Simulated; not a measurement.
Surface energy of the (211) surface of rock-salt TiN in its 1x1 cell (cut with top plane N + Ti, bottom plane N + Ti), outermost plane spacing 0.87 Å in the ideal cut, worked from total energies, which count from the potentials' own zero.

The numbers are results of PBE (plane waves to 420 eV, PAW), not measurements.

Slab: 26 atoms, N13Ti13, 10.4 Å thick at the start (thin: gaps and levels are the slab's own); k 12x5x1, smearing 0.1 eV, dipole-corrected; all atoms relaxed; held to the start's symmetry, so lower structures may exist; no spin, no spin-orbit, no U.

```
quantity                                              value
-------------------------------------------  --------------
slab, N13Ti13                                -37524.8529 eV
bulk cell, NTi, on the slab's in-plane mesh   -2887.1082 eV
area of one face                                  22.090 Å²
```

### Question
What surface energy follows, as the mean over the slab's two faces?

### Answer
the slab holds N = 13 bulk cells, so E(slab) − N·E(bulk) = 7.553 eV. Divided by 2A = 44.18 Å² this is 171.0 meV/Å², and with 1 eV/Å² = 16.02 J/m², γ = 2.74 J/m².
